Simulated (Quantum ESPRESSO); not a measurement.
A short convergence ladder for NiPt (R3m, 2 atoms in the cell)

```yaml
crystal:
  lattice:
    - [1.34683, -0.77759, 4.20850]
    - [0.00000, 1.55519, 4.20850]
    - [-1.34683, -0.77759, 4.20850]
  atoms:
    - { symbol: Ni, position: [0.00396, 0.00396, 0.00396], spin: 2.0 }
    - { symbol: Pt, position: [0.50000, 0.50000, 0.50000] }
```
(The spins are starting values, not results.)

Base method: LDA (PZ), PSlibrary PAW (LDA) pseudopotentials (plane waves; Quantum ESPRESSO).

Base settings: ecutwfc = 50 Ry; ecutrho = 500 Ry; occupations = smearing; smearing = fermi-dirac; degauss = 0.0073499 Ry; nspin = 2; potentials = {Ni: Ni.pz-n-kjpaw_psl.1.0.0.UPF, Pt: Pt.pz-n-kjpaw_psl.1.0.0.UPF}; K_POINTS = automatic 7 7 7 0 0 0; conv_thr = 1e-10 Ry; mixing_beta = 0.4.

The count of work is k-points × plane waves × bands × iterations; it is no time. Core times come from one kind of shared machine, to one figure; runs under 30 s give none.

**The k-point mesh**

The second cell is the first with its lattice scaled by 0.98.

Only quantities that move along the ladder and can be compared are tabulated.

All runs start from the same moments, but the moment reached changes with the mesh, so the steps in energy, pressure and force between rows include the effect of that change.

| K_POINTS | free energy less the last step's (meV/atom) | energy of the compressed cell less the first (meV/atom) | pressure (GPa) | largest difference of a force vector from the last step's (eV/Å) | net moment (μB/atom) | count of work / last | core time / last (rough) |
|---|---|---|---|---|---|---|---|
| automatic 2 2 2 0 0 0 | 1661.24 | 126.14 | 15.57 | 0.173 | 0.855 | 0.044 | 0.2 |
| automatic 4 4 4 0 0 0 | -63.79 | -13.96 | -10.91 | 0.065 | 0.450 | 0.10 | 0.2 |
| automatic 7 7 7 0 0 0 | -0.67 | -4.14 | -9.15 | 0.012 | 0.370 | 0.36 | 0.4 |
| automatic 10 10 10 0 0 0 | 0.00 | -2.54 | -8.84 | 0.000 | 0.425 | 1.0 | 1 |

Coarsest K_POINTS that holds the net moment within 0.05 μB/atom: not settled: the last two steps still differ by 0.055 μB/atom, over half the tolerance, so the ladder does not show it.

On the base run: the starting cell comes from a database of computed structures (which also holds hypothetical and non-ambient phases and stackings), without a prior relaxation at this level. Its lattice was rescaled by up to half a per cent. One atom was moved a little off its site on purpose. With one magnetic atom in the cell only a parallel order is possible. In the base run, with a pressure of about -9 GPa the cell is away from its equilibrium volume at this level. Without a gap this mesh is coarse (it stands for a supercell whose shortest vector is 19 Å).
